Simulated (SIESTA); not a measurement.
A self-consistent single point of CsBr (Pm-3m, 2 atoms in the cell) with SIESTA.

Level of theory: LDA PW92, numerical atomic orbitals DZP, PseudoDojo LDA standard norm-conserving potentials (rewritten from UPF to PSML) (SIESTA).

```xyz
2
Lattice="4.3382 0.0000 0.0000 0.0000 4.3382 0.0000 0.0000 0.0000 4.3382" Properties=species:S:1:pos:R:3 pbc="T T T"
Cs     0.0000     0.0000     0.0000
Br     2.1691     2.1691     2.1691
```

Reference input (self-consistent single point, DFT, GGA PBE, numerical atomic orbitals DZP, PseudoDojo PBE standard norm-conserving potentials (rewritten from UPF to PSML)): XC.functional = GGA; XC.authors = PBE; potentials = PseudoDojo PBE standard; PAO.BasisSize = DZP; PAO.EnergyShift = 0.005 Ry; MeshCutoff = 400 Ry; kgrid.MonkhorstPack = 6 6 6; OccupationFunction = FD; ElectronicTemperature = 10 K; MaxSCFIterations = 150; SCF.Mixer.Method = Pulay; SCF.Mixer.Weight = 0.25. This run's input differs from it in these lines:

```diff
@@ -1,2 +1,2 @@
-# files in the folder: Cs.psml Br.psml (PseudoDojo PBE standard)
+# files in the folder: Cs.psml Br.psml (PseudoDojo LDA standard)
 SystemName  CsBr
@@ -22,4 +22,4 @@
 
-XC.functional                GGA
-XC.authors                   PBE
+XC.functional                LDA
+XC.authors                   PW92
 PAO.BasisSize                DZP
```

The program printed (abridged):

```
        iscf     Eharris(eV)        E_KS(eV)     FreeEng(eV)     dDmax    Ef(eV) dHmax(eV)
   scf:    1    -1069.173062    -1069.608980    -1069.608980  0.397332 -5.864209  2.386025
   scf:    2    -1069.950370    -1069.792992    -1069.792992  0.092092 -6.416687  1.314953
   scf:    3    -1069.906986    -1069.866617    -1069.866617  0.131068 -3.122849  0.255259
   scf:    4    -1069.869972    -1069.868801    -1069.868801  0.031972 -3.342776  0.074454
   scf:    5    -1069.867642    -1069.868266    -1069.868266  0.006443 -3.353357  0.149193
   scf:    6    -1069.869350    -1069.868977    -1069.868977  0.012253 -3.327115  0.000808
   scf:    7    -1069.868977    -1069.868977    -1069.868977  0.000219 -3.327169  0.003746
   scf:    8    -1069.868978    -1069.868978    -1069.868978  0.000331 -3.326508  0.000037
   scf:    9    -1069.868978    -1069.868978    -1069.868978  0.000003 -3.326517  0.000005
SCF Convergence by DM+H criterion
max |DM_out - DM_in|         :     0.0000030009
max |H_out - H_in|      (eV) :     0.0000048107
SCF cycle converged after 9 iterations

Using DM_out to compute the final energy and forces

siesta: E_KS(eV) =            -1069.8690

siesta: E_KS - E_eggbox =     -1069.8690

siesta: Atomic forces (eV/Ang):
     1    0.000000   -0.000000   -0.000000
     2   -0.000000   -0.000000   -0.000000
   Tot   -0.000000   -0.000000   -0.000000
   Max    0.000000
   Res    0.000000    sqrt( Sum f_i^2 / 3N )
   Max    0.000000    constrained

Stress tensor Voigt[x,y,z,yz,xz,xy] (kbar):       20.21       20.21       20.21       -0.00        0.00       -0.00
(Free)E + p*V (eV/cell)    -1070.8988
Target enthalpy (eV/cell)    -1069.8690

siesta: Program's energy decomposition (eV):
siesta: FreeEng =     -1069.868978

   [... lines left out ...]
siesta:     0.012614   -0.000000    0.000000
siesta:    -0.000000    0.012614    0.000000
siesta:     0.000000   -0.000000    0.012614

siesta: Cell volume =         81.642801 Ang**3

siesta: Pressure (static):
siesta:                Solid            Molecule  Units
siesta:          -0.00013739         -0.00013739  Ry/Bohr**3
siesta:          -0.01261429         -0.01261429  eV/Ang**3
siesta:         -20.21032546        -20.21032546  kBar
```

The run converged in 9 iterations. Against the reference run the pressure goes from 0.50 to -2.02 GPa and the gap on the mesh goes from 4.201 to 3.762 eV.

The starting cell comes from a database of computed structures (which also holds hypothetical and non-ambient phases and stackings), without a prior relaxation at this level. Its lattice was rescaled by a random factor within 2.5 % of one. Values carry the incompleteness of an atom-centred basis. The basis of the alkali or alkaline-earth atoms may lack their empty d shell, which can raise the gap.
